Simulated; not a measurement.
## Short convergence ladders for Sc (P6_3/mmc, 2 atoms in the cell)

```
Sc
1.0
    1.65996    -2.87514     0.00000
    1.65996     2.87514     0.00000
    0.00000     0.00000     5.28581
Sc
2
Cartesian
  1.65996   0.95838   1.32145
  1.65996  -0.95838   3.96436
```

Base method: PBE (plane waves, PAW).

Base settings: basis.ecutwfc = 420 eV; kpoints.mp_grid.grid = 11 11 6; hamiltonian.xc = pbe; hamiltonian.pseudopotentials = {kind: paw} (the program's default PAW files); scf.occupations.method = fermi_dirac; scf.occupations.width = 0.1 eV.

The count of work is k-points × plane waves × bands × iterations; it is no time. 

**The force threshold of a relaxation**

On Sc (P-3m1, 2 atoms in the cell): one atom moved by 0.15 angstrom.

In this ladder: relax = atoms.

The mesh stays at the base's, so the ladder's end is converged at best in this setting alone.

Only quantities that move along the ladder and can be compared are tabulated.

```tsv
relax.f_tol	free energy less the last step's (meV/atom)	largest force left (eV/Å)	relaxation steps
0.2 eV/Å	1.28	0.1322	2
0.1 eV/Å	0.00	0.0013	3
0.05 eV/Å	0.00	0.0013	3
0.03 eV/Å	0.00	0.0013	4
0.02 eV/Å	0.00	0.0013	4
0.01 eV/Å	0.00	0.0013	4
0.005 eV/Å	0.00	0.0013	4
0.002 eV/Å	0.00	0.0014	4
0.001 eV/Å	0.00	0.0000	5
```

Coarsest relax.f_tol that holds the largest force left within 0.02 eV/Å of the last step, with all finer ones: 0.1 eV/Å; the step before is off by 0.13 eV/Å.

Coarsest relax.f_tol that holds the free energy within 1 meV/atom of the last step, with all finer ones: 0.1 eV/Å; the step before is off by 1.3 meV/atom.

**The size of a vacancy's supercell**

On Sc (P6_3/mmc, 4 atoms in the cell), and larger cells.

Steps: 2 x 1 x 1 supercell, one Sc atom taken out, nothing relaxed; 2 x 2 x 1 supercell, one Sc atom taken out, nothing relaxed; and so on, with the mesh thinned in proportion.

Only quantities that move along the ladder and can be compared are tabulated.

| atoms | unrelaxed vacancy energy (eV) | count of work / last |
|---|---|---|
| 4 | 1.957 | 0.21 |
| 8 | 2.309 | 0.17 |
| 16 | 2.137 | 0.40 |
| 24 | 2.057 | 1.8 |
| 36 | 2.015 | 1.0 |

Smallest size that holds the unrelaxed vacancy energy within 0.1 eV of the last step, with all finer ones: 24; the step before is off by 0.12 eV.

On the base run: the starting cell has typed, rounded lattice constants, without a prior relaxation at this level. Its lattice was rescaled by up to half a per cent.

Left out of this page: 1 run of the series stopped by limits of time or memory.

Keys are those of the program.
